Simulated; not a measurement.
Structures of equal composition on the (111)B surface of 3C silicon carbide (C plane on top): (√3x√3)R30° Pb adatom at H3; (√3x√3)R30° Pb adatom at T4. The slabs share one bottom face, and each structure is named by its start. These are constructed structures in small cells; real faces may alloy, dewet or reconstruct in larger ones, and not all known structures of the face are among them. Slabs of about 11 Å, Fermi-Dirac smearing of 0.025 eV. Bottom of the slabs: H caps. Relaxed from the named starts with such symmetry as they have, on meshes of like density; energies extrapolated to zero smearing; spin only where a row says so; no spin-orbit coupling, no U. Brackets mark spin-polarised runs, whose order is one that fits the cell. Where a second, spin-polarised start was run, the lower counts.

Level of theory: r2SCAN, at the PBE geometry (plane waves to 500 eV, PAW).

Q: Put the candidates in order of energy per 1x1 cell, lowest first, for r2SCAN, at the PBE geometry.

A: (√3x√3)R30° Pb adatom at H3 (0.000 eV [spin, 1.0 μB a cell], gap 0.24 eV on the mesh), (√3x√3)R30° Pb adatom at T4 (0.045 eV [spin, 1.0 μB a cell], a narrow gap of 0.15 eV by band count)
